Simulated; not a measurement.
Response to strain in Sb

Consider Sb (space group R-3m, No. 166; a = 4.3197 Å, c = 11.0234 Å (hexagonal axes); relaxed with 0.1 eV smearing). Axes: x lies along a and z along c of the hexagonal cell.

Strains are applied to the cell and any free atomic positions relax; under biaxial strain the out-of-plane vector relaxes too.

Calculations: PBE-D3(BJ), no spin-orbit coupling.

Notes on the quantities. pressure: mean of the normal stresses, compression positive; energy relative to the base: free energy F.

```tsv
case	shortest interatomic distance	pressure	energy relative to the base
base	2.934 Å	0.0 GPa	0 meV/atom
biaxial strain +0.25 %, plane normal [001], relaxed out of plane	2.937 Å	-0.2 GPa	+0.1 meV/atom
biaxial strain +0.44 %, plane normal [001], relaxed out of plane	2.939 Å	-0.3 GPa	(withheld)
isotropic strain +1.12 %	2.948 Å	-1.4 GPa	+4.6 meV/atom
isotropic strain +2.43 %	2.965 Å	-2.8 GPa	+21 meV/atom
uniaxial strain ε_yy = −0.40 %	2.929 Å	0.2 GPa	+0.1 meV/atom
uniaxial strain ε_yy = +4.19 %	2.951 Å	(withheld)	+15 meV/atom
uniaxial strain ε_zz = −5.74 %	2.937 Å	2.5 GPa	+18 meV/atom
```

Problem. Fill in the withheld entries from the trend.

Solution. 
- biaxial strain +0.44 %, plane normal [001], relaxed out of plane, energy relative to the base: +0.3 meV/atom
- uniaxial strain ε_yy = +4.19 %, pressure: -1.9 GPa

Stability against distortions was not tested.
